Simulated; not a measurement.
## How far PBE and PBEsol part for tetragonal I4/mmm La3Ni2O7, pressure 0.3 GPa

Consider La3Ni2O7 (space group I4/mmm, No. 139; a = 3.843 Å, c = 20.331 Å; non-magnetic; the bilayer Ruddlesden–Popper structure in its tetragonal high-pressure form, held here near zero pressure, where the real compound is orthorhombic).

(Cell as relaxed with PBE.)

Levels (PAW): PBE (420 eV, no SOC); PBEsol (420 eV, no spin-orbit coupling).

Each level relaxes its own structure.

| base | PBE | PBEsol |
|---|---|---|
| volume per atom | 12.51 Å³ | 11.99 Å³ |
| lattice parameter a | 3.843 Å | 3.792 Å |
| band gap | zero | zero |

One thing is altered: a hydrostatic pressure of 0.3 GPa.

```csv
quantity,PBE,PBEsol
c/a ratio,5.292,5.279
shortest interatomic distance,1.920 Å,1.895 Å
```

PBE's c/a ratio lies 0.013 above PBEsol's; PBE's shortest interatomic distance lies 0.025 Å above PBEsol's (1.3 %). Neither level is exact; PBEsol is the comparison here, not a measurement.

Load acts through the strain it causes; cell and atoms are relaxed under it. No phonon test of stability was made. Seeded moments were not kept for the base. No Hubbard U is applied and the magnetic state is the run's own (La3Ni2O7 not spin-polarised; La3Ni2O7 non-magnetic); other magnetic orders, such as antiferromagnetic ones, were not tried and can change the gap. All final runs are without spin polarisation. An odd electron count without spin: La3Ni2O7.
